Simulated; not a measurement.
O on the 1x1 (0001) surface of WC-type WN (cut with top plane W), one in a 1x1 cell, energies for each (7.1 Å²). Energies are against ½ O2(g), without zero-point or thermal terms; each row is named by its start. No converged result for: 1 more start.

Host crystal: WC-type WN, a metal or without a clear band gap (PBE).

Calculation: PBE (plane waves to 420 eV, PAW).

Set-up: 8 atoms, 8.6 Å thick at the start under the adsorbate (thin: gaps and levels are the slab's own); mesh 12x12x1; 0.1 eV smearing; dipole correction on; 3 atoms held, the rest relaxed; each run with such symmetry as its start has; no spin, no spin-orbit, no U, no dispersion correction.

A negative adsorption energy means that the adsorbate is more stable on the surface than in its reference. Starts that drift may end in the same place. Heights count from the host atoms within 0.3 Å of the top one.

```
starting site            E_ads (eV)  height (Å)  nearest host atom (Å)  bonded to  Δ work function (eV)  lateral drift (Å)
-----------------------  ----------  ----------  ---------------------  ---------  --------------------  -----------------
over N at depth 1.4 Å         -4.05        1.22                 W 2.06        3 W                  0.13                0.0
hollow W-W-W                    [?]        1.23                 W 2.06        3 W                  1.23                0.0
bridge W-W (span 2.9 Å)       -4.05        1.22                 W 2.06        3 W                  0.13                0.8
```

What belongs in the gaps?


- hollow W-W-W, E_ads (eV): -3.96
